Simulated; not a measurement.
Consider SrVO₃ in the cubic perovskite structure (space group Pm-3m, No. 221; a = 3.841 Å; ferromagnetic).

All numbers come from r2SCAN, spin-orbit coupling left out.

Before the change:

```
Quantity                    Result
-------------------  -------------
Lattice parameter a        3.841 Å
Largest site moment        0.82 μB
Magnetic state       ferromagnetic
```

It is then changed as follows: cell and atoms relaxed at a pressure of 0.7 GPa.

Problem. What happens to the lattice parameter a, largest site moment and magnetic state?

Solution. The lattice parameter a decreases by 0.005 Å, from 3.841 Å to 3.836 Å; the largest site moment remains 0.82 μB; the magnetic state stays ferromagnetic.

The magnetic state is the one reached from the starting moments; real SrVO₃ is a paramagnetic metal without magnetic order, so the ferromagnetism here is r2SCAN's result and not a property of the material. Antiferromagnetic orders don't fit in this five-atom cell. Load acts through the strain it causes; cell and atoms are relaxed under it. Stability against distortions was not tested. No Hubbard U is applied, and correlation can decide whether such a compound is a metal.
